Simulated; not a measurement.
Input and output of a self-consistent single point for Pt₃Ti (P4mm, 4 atoms in the cell) (unnamed code).

Level of theory: PBE, PAW files (plane waves; the unnamed code).

The change in words: lattice scaled by 0.98; basis.ecutwfc: 420 eV → 295 eV. Reference geometry:
```
Pt3Ti
1.0
    3.93960     0.00000     0.00000
    0.00000     3.93960     0.00000
    0.00000     0.00000     3.93960
Ti Pt
1 3
Cartesian
  0.00000   0.00000   0.05000
  0.00000   1.96980   1.96980
  1.96980   0.00000   1.96980
  1.96980   1.96980   0.00000
```

Reference input (self-consistent single point, DFT, PBE, plane waves, PAW files): basis.ecutwfc = 420 eV; kpoints.mp_grid.grid = 7 7 7; hamiltonian.xc = pbe; hamiltonian.pseudopotentials = {kind: paw} (the program's default PAW files); scf.occupations.method = gaussian; scf.occupations.width = 0.1 eV. This run's input differs from it in these lines:

Unnamed-code input:
```diff
@@ -2,5 +2,5 @@
   lattice:
-    - [3.93960000, 0.00000000, 0.00000000]
-    - [0.00000000, 3.93960000, 0.00000000]
-    - [0.00000000, 0.00000000, 3.93960000]
+    - [3.86080800, 0.00000000, 0.00000000]
+    - [0.00000000, 3.86080800, 0.00000000]
+    - [0.00000000, 0.00000000, 3.86080800]
   atoms:
@@ -11,3 +11,3 @@
 basis:
-  ecutwfc: 420.0
+  ecutwfc: 295.0
 kpoints:
```

Output, abridged:

```
SCF iter   1: F=—  HF=-40088.197267 eV  |F-HF|=—  |Δ(HF+E_count)|=         —  Δρ=3.95e-1  dr2=1.69e2  ethr=3.10e-3  ⟨swp⟩=4.2  Hψ=4816  notcnv=0
all-band conjugate gradients solve this SCF's bands
preconditioner: auto → Kerker (q_TF=auto, 2.791 Å⁻¹)
SCF iter   2: F=—  HF=-40078.335792 eV  |F-HF|=—  |Δ(HF+E_count)|=    9.86e0  Δρ=1.60e-1  dr2=3.08e1  ethr=3.10e-3  ⟨swp⟩=2.2  Hψ=2982  notcnv=0  defer=54
   [... lines left out ...]
SCF iter   6: F=—  HF=-40076.489255 eV  |F-HF|=—  |Δ(HF+E_count)|=   1.42e-3  Δρ=5.78e-4  dr2=3.59e-4  ethr=1.09e-5  ⟨swp⟩=2.1  Hψ=2121  notcnv=0  defer=56
SCF iter   7: F=—  HF=-40076.489210 eV  |F-HF|=—  |Δ(HF+E_count)|=   4.53e-5  Δρ=1.81e-4  dr2=1.39e-5  ethr=5.44e-7  ⟨swp⟩=2.2  Hψ=1969  notcnv=0  defer=56
SCF iter   8: F=—  HF=-40076.489263 eV  |F-HF|=—  |Δ(HF+E_count)|=   5.35e-5  Δρ=4.37e-5  dr2=1.63e-6  ethr=2.11e-8  ⟨swp⟩=2.2  Hψ=2291  notcnv=0  defer=56
SCF iter   9: F=-40076.489263 eV  HF=-40076.489263 eV  |F-HF|=7.28e-8  |Δ(HF+E_count)|=   1.48e-7  Δρ=9.46e-6  dr2=8.85e-8  ethr=1.52e-10  ⟨swp⟩=7.7  Hψ=6040  notcnv=0
SCF 1 converged in 9 iterations: F = -40076.489263 eV  dr2 = 8.85e-8
Free energy (F): -40076.489263 eV
Internal energy: -40076.481449 eV  (E = F + TS)
E sigma→0 (E₀):  -40076.485356 eV
Entropy (-TS):   -0.007814 eV (-1.953 meV/atom)
Fermi energy:    23.436780 eV
--- Forces (eV/Å), atoms counted from 1 ---
  atom   1  Ti    -0.00000000     0.00000000    -0.32311935
  atom   2  Pt     0.00000000     0.00000000     0.13747622
  atom   3  Pt     0.00000000     0.00000000     0.13747622
  atom   4  Pt     0.00000000     0.00000000     0.04817426
--- Stress (GPa, compression-positive) ---
       18.648334       0.000000       0.000000
        0.000000      18.648334       0.000000
        0.000000       0.000000      18.691377
  P = ⅓ Tr σ = 18.6627 GPa (186.627 kbar)
  The stress holds the Pulay correction. Without it, at fixed plane waves, as pw.x and ABINIT print it: P = 4.1786 GPa
```

The run converged in 9 iterations. Against the reference run the free energy rises by 181 meV/atom, the pressure goes from 1.59 to 18.66 GPa and the largest force goes from 0.200 to 0.323 eV/Å. The rise in energy isn't the cost of compression alone: much of it is basis-set error from the lower cutoff.

The starting cell has typed, rounded lattice constants, without a prior relaxation at this level. Its lattice was rescaled by up to half a per cent. One atom was moved a little off its site on purpose. For this run, on top of that: lattice scaled by 0.98. Spin polarisation is off. The unnamed code's pressure includes its estimate of the finite-basis (Pulay) stress. Without the estimate this run gives 4.18 GPa. The cutoff lies below the one recommended for these files.
